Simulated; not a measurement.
Base system: Re in the hcp (Mg type) structure (space group P6_3/mmc, No. 194; a = 2.7579 Å, c = 4.4628 Å). Axes: x lies along a and z along c of the hexagonal cell.

Calculations: r2SCAN (PAW, scalar-relativistic without spin-orbit coupling).

Base values:

Shortest interatomic distance: 2.741 Å

Perturbation: a free-standing slab of 3 layers (3 atoms, 1 a layer) is cut normal to the z axis, with 15 Å of vacuum and the in-plane cell held at bulk.

Q: Predict the new excess energy per area of both faces.

A: The excess energy per area of both faces (slab less bulk energy over the cell's area: twice a surface energy) comes out as 6.1 J/m² (uncertain by up to 0.07 J/m²).

Q: Predict the new change of the spacing d12 from its bulk value of 2.231 Å.

A: The change of the spacing d12 from its bulk value of 2.231 Å is -3.3 %.

Q: What does the calculation give for the shortest interatomic distance after the change?

A: The shortest interatomic distance falls by 0.059 Å (2.741 Å → 2.682 Å).

Slab and bulk use different k-meshes, which limits the precision of the excess energy. No phonon test of stability was made. The final runs are not spin-polarised.
